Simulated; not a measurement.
## By hand: surface energy of the Zr(0001) slab, the mean of its two faces

Consider the surface energy of the Zr(0001) slab, the mean of its two faces. Reaction: 16 Zr (hcp) → cell A.

A: a slab of Zr (hcp, P6₃/mmc) cut along (0001), 16 atoms, hexagonal cell of 3.23 Å (9.0 Å²), symmetry P-3m1, 38.6 Å thick under 16 Å of vacuum, in-plane vectors held at the crystal's; planes from bottom to top: Zr × 16; all atoms within 0.5 Å of the crystal's sites, so no reconstruction; spin state with PBE: run without spin.

The program with PAW potentials; structures come from PBE relaxations, nuclei static, no net charge. The program runs with its PAW set soft_1. Other levels take these structures. The lattices are those relaxed with PBE, so at other levels the solids can be strained, which adds to the spread. A dispersion term (D3(BJ), or D4 for r2SCAN) was computed beside these levels and is taken off wherever the name lacks it.

Total energies of the cells in eV, at zero smearing width. They compare only within one column; the weights balance every element.

```
cell              atoms  weight           PBE        PBEsol
----------------  -----  ------  ------------  ------------
A: Zr(0001) slab     16      +1  -66939.95835  -66056.38066
Zr (hcp)              2      −8   -8367.72073   -8257.29353
```

PBE: (-66939.95835) − 8 × (-8367.72073) = 1.8075 eV; dividing by 2 × 9.040 Å² and converting at 16.022 J/m² per eV/Å² gives 1.60 J/m².

PBEsol: (-66056.38066) − 8 × (-8257.29353) = 1.9676 eV; dividing by 2 × 9.040 Å² and converting at 16.022 J/m² per eV/Å² gives 1.74 J/m².
